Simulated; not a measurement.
PbI2 (R-3m, No. 166, 6 atoms in the cell; start mp-569595), treated with HSE06 (plane waves, PAW).

Settings: plane-wave cutoff 460 eV, 6×6×6 k mesh, Fermi–Dirac smearing 0.01 eV, scalar-relativistic PAW data made under PBE.

Cell (relaxed with PBEsol):

```xyz
6
Lattice="2.2707 1.3110 14.2180 -2.2707 1.3110 14.2180 0.0000 -2.6220 14.2180" Properties=species:S:1:pos:R:3 pbc="T T T"
Pb     0.0000     0.0000    24.8634
Pb     0.0000     0.0000    17.7907
I      0.0000     0.0000     5.4347
I      0.0000     0.0000    37.2193
I      0.0000     0.0000    12.5070
I      0.0000     0.0000    30.1470
```

Problem. What does this level give for the band gap?

Solution. 
* **band gap**: 2.98 eV (on the SCF k mesh)

Note: cell and atoms aren't relaxed at this level (largest force component 0.06 eV/Å, pressure 1.2 GPa).

Spin–orbit coupling is not included; with these elements it can move the gap by several tenths of an eV or more.

Cost on a shared machine: around 50 core-minutes (rough).

A start named mp-… is a Materials Project structure, which need not be a measured phase.

The program is an electronic-structure code.
